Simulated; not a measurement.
**BaTe: response to strain**

The reference is BaTe in the rock salt structure (space group Fm-3m, No. 225; a = 7.0644 Å). Axes: x, y, z lie along the cube axes.

Strains are applied to the cell and any free atomic positions relax; under biaxial strain the out-of-plane vector relaxes too.

All numbers come from DFT with PBE, PAW potentials and a 420 eV plane-wave cutoff, no spin-orbit coupling.

Notes on the quantities. energy relative to the base: free energy F; pressure: mean of the normal stresses, compression positive.

| variant | out-of-plane strain | energy relative to the base | band gap | pressure |
|---|---|---|---|---|
| base | – | 0 meV/atom | 1.66 eV | 0.0 kbar |
| biaxial strain −2.50 %, plane normal [111], relaxed out of plane | +2.39 % | +7.9 meV/atom | 1.54 eV | 7.8 kbar |
| biaxial strain −2.08 %, plane normal [111], relaxed out of plane | +1.99 % | +5.4 meV/atom | 1.56 eV | 6.5 kbar |
| biaxial strain −1.67 %, plane normal [111], relaxed out of plane | +1.60 % | +3.5 meV/atom | 1.58 eV | 5.1 kbar |
| biaxial strain −1.25 %, plane normal [111], relaxed out of plane | +1.20 % | +1.9 meV/atom | 1.60 eV | 3.8 kbar |
| biaxial strain −0.83 %, plane normal [111], relaxed out of plane | +0.80 % | +0.9 meV/atom | 1.62 eV | 2.5 kbar |
| biaxial strain +0.83 %, plane normal [111], relaxed out of plane | -0.80 % | +0.8 meV/atom | 1.64 eV | -2.4 kbar |
| biaxial strain +1.67 %, plane normal [111], relaxed out of plane | -1.63 % | +3.3 meV/atom | 1.61 eV | -4.7 kbar |
| biaxial strain +2.08 %, plane normal [111], relaxed out of plane | -2.04 % | +5.1 meV/atom | 1.60 eV | -5.8 kbar |
| biaxial strain +2.50 %, plane normal [111], relaxed out of plane | -2.46 % | +7.3 meV/atom | 1.59 eV | -6.9 kbar |

Spin-orbit coupling, missing from the scalar runs, can matter with Te. Stability against distortions was not tested.
